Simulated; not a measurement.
The reference is Ta in the bcc (W type) structure (space group Im-3m, No. 229; relaxed with 0.1 eV smearing).

```
Ta
1.0
   -1.66023     1.66023     1.66023
    1.66023    -1.66023     1.66023
    1.66023     1.66023    -1.66023
Ta
1
Direct
  0.00000   0.00000   0.00000
```

Cartesian axes are those of the cell as printed.

Level of theory: PBE (plane waves to 420 eV, PAW, spin-orbit coupling left out).

Base values:

The shortest interatomic distance is 2.876 Å and the pressure is 0.0 GPa.

One thing is altered: strain tensor (xx, yy, zz, yz, xz, xy) = (+0.99, −2.56, +1.07, +0.64, −0.75, +1.38) %; the atoms relax in the strained cell.

### Question
Estimate the effect on the energy relative to the base, shortest interatomic distance and pressure.

### Answer
The energy grows by 10 meV/atom; the shortest interatomic distance falls by 0.0571 Å (2.876 Å → 2.818 Å); the pressure (mean of the normal stresses, compression positive) goes from zero to 1.3 GPa.

No phonon test of stability was made. The final runs are not spin-polarised.

The program is an electronic-structure code.
